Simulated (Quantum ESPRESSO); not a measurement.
**Two convergence tests on Zn (P6_3/mmc, 2 atoms in the cell), neither settled**

```
Zn
1.0
    2.67330     0.00000     0.00000
   -1.33665     2.31515     0.00000
    0.00000     0.00000     4.97475
Zn
2
Cartesian
  0.00000   1.54343   1.24369
  1.33665   0.77171   3.73106
```

Base method: PBE, SSSP 1.1.2 efficiency (PBE) pseudopotentials (plane waves; Quantum ESPRESSO).

Base settings: ecutwfc = 50 Ry; ecutrho = 400 Ry; occupations = smearing; smearing = gauss; degauss = 0.0073499 Ry; potentials = {Zn: Zn_pbe_v1.uspp.F.UPF}; K_POINTS = automatic 7 7 3 0 0 0; conv_thr = 1e-10 Ry; mixing_beta = 0.7.

The count of work is k-points × plane waves × bands × iterations; it is no time. 

**Zone-centre phonons against the mesh**

In this ladder: ph.x.tr2_ph = 1e-14; ph.x.fildyn = dyn.G; dynmat.x.fildyn = dyn.G; dynmat.x.asr = crystal.

Frequencies are those of the unrelaxed cell, without the LO-TO term of polar crystals.

Only quantities that move along the ladder and can be compared are tabulated.

| K_POINTS | highest zone-centre frequency (cm⁻¹) |
|---|---|
| automatic 4 4 2 0 0 0 | 114.2 |
| automatic 6 6 3 0 0 0 | 162.9 |
| automatic 9 9 4 0 0 0 | 143.9 |
| automatic 11 11 5 0 0 0 | 130.3 |
| automatic 17 17 8 0 0 0 | 135.4 |

Coarsest K_POINTS that holds the highest zone-centre frequency within 10 cm⁻¹: not settled: the last two steps still differ by 5.1 cm⁻¹, over half the tolerance, so the ladder does not show it.

**The size of a vacancy's supercell**

On Zn (P6_3/mmc, 4 atoms in the cell), and larger cells.

Steps: 2 x 1 x 1 supercell, one Zn atom taken out, nothing relaxed; 2 x 2 x 1 supercell, one Zn atom taken out, nothing relaxed; and so on, with the mesh thinned in proportion, as nearly as whole numbers allow. The 7 7 3 mesh is coarse for a metal and can't be halved evenly, so the changes between rows mix the effect of cell size with mesh error.

Only quantities that move along the ladder and can be compared are tabulated.

```csv
atoms,unrelaxed vacancy energy (eV),count of work / last
4,0.556,0.25
8,0.805,0.23
16,0.728,1.0
```

Smallest size that holds the unrelaxed vacancy energy within 0.1 eV: not settled: the last two steps still differ by 0.077 eV, over half the tolerance, so the ladder does not show it.

On the base run: the starting cell has typed, rounded lattice constants, without a prior relaxation at this level. Its lattice was rescaled by up to half a per cent. Without a gap this mesh is coarse (it stands for a supercell whose shortest vector is 15 Å).
